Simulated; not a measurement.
(MgTe)4/(CdTe)2 zinc blende (110) superlattice on MgTe (MgTe held in this type, which need not be the stable form)

A (110) superlattice of 4 layers of MgTe and 2 of CdTe (both in the zinc blende type), in-plane lattice that of MgTe; the cell holds Mg4Te6Cd2 (MgTe held in this type, which need not be the stable form).

Computed with PBE (plane waves to 420 eV, PAW). No spin–orbit coupling; with elements this heavy it can move edges by tenths of an eV. Its k-point mesh 5×4×2, Fermi–Dirac width 0.01 eV.

```
Item                                                                                    Result
-----------------------------------------------------------------------  ---------------------
period                                                                                 13.94 Å
in-plane lattice vector                                                                4.603 Å
strain of bulk CdTe held on this lattice, in plane and along the normal  -1.63 %, then +1.51 %
PBE gap of the superlattice over the mesh and listed points off it                     1.51 eV
```

```
CELL_PARAMETERS angstrom
      4.60327     0.00000     0.00000
      0.00000     6.51000     0.00000
      0.00000     0.00000    13.94292
ATOMIC_POSITIONS crystal
  Mg 0.00000 0.99957 0.00015
  Te 0.50000 0.24704 0.00138
  Mg 0.50000 0.49945 0.16537
  Te 0.00000 0.74876 0.16499
  Mg 0.00000 0.99945 0.32989
  Te 0.50000 0.24876 0.33027
  Mg 0.50000 0.49957 0.49511
  Te 0.00000 0.74704 0.49387
  Cd 0.00000 0.99852 0.66227
  Te 0.50000 0.25666 0.66174
  Cd 0.50000 0.49852 0.83299
  Te 0.00000 0.75666 0.83351
```
